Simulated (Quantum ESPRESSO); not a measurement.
## How a calculation on CuZn (Pm-3m, 2 atoms in the cell) responds to its settings

```xyz
2
Lattice="2.9500 0.0000 0.0000 0.0000 2.9500 0.0000 0.0000 0.0000 2.9500" Properties=species:S:1:pos:R:3 pbc="T T T"
Zn     1.4750     1.4750     1.4750
Cu     0.0000     0.0000     0.0000
```

Base run A: PBE, SSSP 1.1.2 efficiency (PBE) pseudopotentials (Quantum ESPRESSO 7.5), self-consistent single point.

Its settings: ecutwfc = 50 Ry; ecutrho = 400 Ry; occupations = smearing; smearing = mp; degauss = 0.0073499 Ry; potentials = {Zn: Zn_pbe_v1.uspp.F.UPF, Cu: Cu_pbe_v1.2.uspp.F.UPF}; K_POINTS = automatic 11 11 11 1 1 1; conv_thr = 1e-09 Ry; mixing_beta = 0.7.

The starting cell has typed, rounded lattice constants, without a prior relaxation at this level. Spin polarisation is off.

ΔF is the free energy per atom less that of run A. All runs use the same k-mesh, so the shift of run J (tetrahedra, which use no smearing) is a difference between integration schemes on this one mesh, not a converged effect. 

```csv
run,change,ΔF (meV/atom),pressure (GPa)
A,base,0.00,0.84
B,smearing: mp → gauss; degauss: 0.0073499 Ry → 0.0036749 Ry,-0.16,0.83
C,smearing: mp → gauss,-0.67,0.93
D,smearing: mp → fd; degauss: 0.0073499 Ry → 0.0036749 Ry,-1.04,0.92
E,smearing: mp → fd,-3.7,0.82
F,degauss: 0.0073499 Ry → 0.0036749 Ry,0.05,0.85
G,degauss: 0.0073499 Ry → 0.02205 Ry,0.14,0.97
H,smearing: mp → cold; degauss: 0.0073499 Ry → 0.0036749 Ry,-0.04,0.75
I,smearing: mp → cold,-0.27,0.99
J,occupations: smearing → tetrahedra_opt; smearing: mp → default; degauss: 0.0073499 Ry → default,14.0,0.84
```

Run G against A: The free energy hardly moves (within 1 meV/atom) and the pressure goes from 0.84 to 0.97 GPa.

Run D against A: The free energy drops by 1.0 meV/atom and the pressure hardly changes (0.84 to 0.92 GPa).
